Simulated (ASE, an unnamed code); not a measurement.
One thermal frame of FeAl (CsCl type), cell Al27Fe27, begun in the crystal structure [in the CHGNet run: it stayed crystalline; mean temperature 785 K (target 790 K); density 5.57 g/cm³], 790 K, computed in the unnamed code (plane waves, PAW) at several levels on the same positions and k-sampling (one point, (1/4, 1/4, 1/4)); no spin polarisation or spin-orbit coupling.

The frame comes from MD with CHGNet (ASE). The base level is PBE (cutoff 420 eV), whose static pressure on this k-sampling is -3.4 GPa. On the run's last frame a denser k-mesh moved the forces by 0.044 eV/Å rms, the static pressure by -0.16 GPa and the free energy by -5 meV/atom, which is about how far such values are converged. CHGNet's forces on these frames are only 0.84 times the DFT ones, so the atoms are displaced more than DFT's own dynamics would at this temperature. That check is the base level's. Differences between levels on one k-sampling err less than the absolute values. Cutoffs of the other levels: 500 eV for r2SCAN, the files' default (420 eV for most) otherwise. Volume per atom 12.35 Å³.

```json
[
 {"level": "PBE", "static pressure less the base's (GPa)": "0", "rms force change from the base (eV/Å)": "0", "cost": "(base)"},
 {"level": "r2SCAN", "static pressure less the base's (GPa)": "?", "rms force change from the base (eV/Å)": "?", "cost": "roughly 2.6 core-minutes"},
 {"level": "PBEsol", "static pressure less the base's (GPa)": "?", "rms force change from the base (eV/Å)": "0.03", "cost": "about 23 core-seconds (a rough figure)"},
 {"level": "LDA", "static pressure less the base's (GPa)": "?", "rms force change from the base (eV/Å)": "?", "cost": "very roughly 24 core-seconds"}
]
```

Question: Some entries are withheld; supply them.

Answer: 
- r2SCAN, static pressure less the base's (GPa): -5.0
- r2SCAN, rms force change from the base (eV/Å): 0.05
- PBEsol, static pressure less the base's (GPa): -5.1
- LDA, static pressure less the base's (GPa): -10.2
- LDA, rms force change from the base (eV/Å): 0.08

The unnamed code is a first-principles code.
